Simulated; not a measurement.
**Predicting one run from its neighbours: the energy of slabs against their depth, the (110) slab of SiC (cut from a parent of space group no. 216; 16 atoms in the cell)**

```xyz
16
Lattice="4.3818 0.0000 0.0000 0.0000 3.0984 0.0000 0.0000 0.0000 24.8444" Properties=species:S:1:pos:R:3 pbc="T T T"
C      1.0955     2.3238     7.0000
C      3.2864     0.7746     8.5492
C      1.0955     2.3238    10.0984
C      3.2864     0.7746    11.6476
C      1.0955     2.3238    13.1968
C      3.2864     0.7746    14.7460
C      1.0955     2.3238    16.2952
C      3.2864     0.7746    17.8444
Si     0.0000     2.3238     8.5492
Si     2.1909     0.7746     7.0000
Si     0.0000     2.3238    11.6476
Si     2.1909     0.7746    10.0984
Si     0.0000     2.3238    14.7460
Si     2.1909     0.7746    13.1968
Si     0.0000     2.3238    17.8444
Si     2.1909     0.7746    16.2952
```
(The smallest cell of the table.)

Computed with LDA (PW92), default PAW files made with PBE (plane waves).

Base settings: basis.ecutwfc = 420 eV; kpoints.mp_grid.grid = 5 7 1; hamiltonian.xc = lda; hamiltonian.pseudopotentials = {kind: paw} (the program's default PAW files); scf.occupations.method = fermi_dirac; scf.occupations.width = 0.05 eV.

The starting cell has typed, rounded lattice constants, without a prior relaxation at this level. The slab is cut from that crystal, and its faces are unrelaxed. Its lattice was rescaled by up to half a per cent. Spin polarisation is off, though cut faces can carry moments; a gap of a slab can lie between surface states. Forces in the cell shown exceed 1 eV/Å.

Deep slabs follow E = 2Aγ + N·e, so a straight line through E against N gives the surface energy without a separate bulk run; a round N·e is taken off to keep the numbers short. The area A is 13.577 Å².

| atoms N | E − N·(-425.899 eV) (eV) |
|---|---|
| 16 | 3.8253 |
| 20 | ? |
| 24 | 2.2919 |
| 32 | 0.7587 |
| 36 | -0.0084 |

Task: Fit the line to the 4 rows given and predict the withheld one.

Result: Means: x̄ = 27.000, ȳ = 1.7169. Σ(x − x̄)(y − ȳ) = -45.24 and Σ(x − x̄)² = 236.0, so b = -0.1917 and a = ȳ − b·x̄ = 6.8928; γ = a/2A = 4.067 J/m² (unrelaxed) and e = -426.0907 eV per atom. The largest residual of the fitted rows is 0.00030. At x = 20 the line gives 3.0588 eV. The run gave 3.0586 eV, a miss of 0.0002 eV. The table is a window of a longer ladder. The rows were chosen because the form fits them, the withheld one included, so this shows the method and is no test of the form.

Left out of this page: 2 runs of the series outside the window shown, repeating another row's setting, or not comparable.

Keys are those of the program.
